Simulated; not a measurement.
Starting geometry of a relaxation of a model of amorphous indium oxide (In30O45), as a machine-learned potential (CHGNet) and a short ab initio anneal left it, thermal displacements included (the thermostat lags, so the frame can be far hotter than the set 300 K). It is a model cell: composition and starting density were chosen by hand, and all elements were melted together.

```
In2O3
1.0
   10.20964     0.00000     0.00000
    0.00000    10.20964     0.00000
    0.00000     0.00000    10.20964
In O
30 45
Direct
  0.46848   0.04611   0.01322
  0.16249   0.94460   0.07769
  0.51401   0.76544   0.45162
  0.45602   0.07720   0.60895
  0.95390   0.38760   0.77865
  0.78285   0.18136   0.61113
  0.66997   0.85717   0.78829
  0.49621   0.36920   0.48816
  0.18719   0.82077   0.38704
  0.70739   0.57892   0.94658
  0.42279   0.53166   0.81161
  0.24612   0.56163   0.19521
  0.74630   0.57339   0.30144
  0.47273   0.75122   0.11602
  0.70422   0.24015   0.90419
  0.60135   0.07204   0.30607
  0.16607   0.20446   0.62387
  0.97905   0.05925   0.32736
  0.73304   0.56450   0.64542
  0.03152   0.69148   0.91718
  0.85108   0.82089   0.48847
  0.98452   0.42999   0.44423
  0.21995   0.57942   0.59277
  0.81392   0.87021   0.11422
  0.29326   0.86117   0.77215
  0.94693   0.04102   0.85865
  0.53696   0.37573   0.13946
  0.95216   0.37447   0.09262
  0.26736   0.21795   0.29803
  0.23931   0.33315   0.95111
  0.34380   0.21997   0.50276
  0.62509   0.44257   0.79580
  0.37502   0.51322   0.03094
  0.12852   0.58827   0.38274
  0.71925   0.38494   0.05152
  0.25137   0.03045   0.66454
  0.22436   0.66950   0.78564
  0.60483   0.56495   0.45927
  0.14249   0.73654   0.11520
  0.15969   0.36972   0.15519
  0.68363   0.78094   0.60979
  0.62511   0.95906   0.14179
  0.74024   0.77927   0.30909
  0.30103   0.37036   0.77952
  0.52213   0.97553   0.45599
  0.32098   0.79315   0.56176
  0.42327   0.52586   0.59999
  0.94125   0.02718   0.11296
  0.58153   0.23104   0.60476
  0.24374   0.12761   0.01427
  0.95950   0.15748   0.69666
  0.04899   0.91263   0.49518
  0.87014   0.61642   0.49451
  0.06315   0.48031   0.93564
  0.62468   0.28204   0.30859
  0.90718   0.23440   0.93999
  0.18172   0.01272   0.28227
  0.87222   0.65244   0.06193
  0.82772   0.37158   0.58723
  0.56714   0.70763   0.90607
  0.60858   0.58866   0.15627
  0.11279   0.89619   0.87176
  0.79513   0.03258   0.41333
  0.52106   0.22870   0.98543
  0.36203   0.73071   0.29626
  0.11272   0.40065   0.60041
  0.35760   0.86821   0.98589
  0.84157   0.87073   0.89944
  0.87018   0.40363   0.28038
  0.41562   0.09807   0.21425
  0.73478   0.07147   0.77817
  0.38586   0.40781   0.27966
  0.88037   0.57970   0.79469
  0.06908   0.24316   0.38040
  0.49172   0.95309   0.78730
```

The numbers are results of PBE, scalar-relativistic without spin-orbit coupling (plane waves to 420 eV, PAW), not measurements. Sampling: the zone centre alone; Fermi-Dirac width 0.02 eV; no spin polarisation. The cell is held.

Cut-offs for bonds: In-In 3.12 Å, In-O 2.76 Å, O-O 1.58 Å. Two cations that share two anions don't count as bonded, nor two that share one unless they lie closer than In-In 3.04 Å.

Q: What does the relaxation do?

A: The energy falls by 126 meV/atom in 15 steps, and the largest force component goes from 3.89 to 0.007 eV/Å. Self-consistency was reached. Stress components of up to 3.3 GPa stay. Mean coordination at one set of cut-offs (metal atoms count anions alone where O, N, F or Cl are present): In 5.57 to 5.57, O 3.71 to 3.71.

Q: Which 12 atoms move most, and how (Å, apart from the cell's own change and a common shift)?

A: 
```
atom     dx     dy     dz
----  -----  -----  -----
In11   0.29  -1.58  -0.17
O44   -0.23  -1.16   0.06
In9    0.38   0.53   0.63
O70    0.29   0.73  -0.26
O33    0.14  -0.69  -0.43
O48    0.14  -0.42   0.47
O47   -0.08  -0.44   0.26
O36   -0.07  -0.25  -0.44
O64    0.07  -0.01  -0.50
In1   -0.44   0.23  -0.08
O34    0.28   0.13   0.35
O50   -0.21   0.06   0.40
```
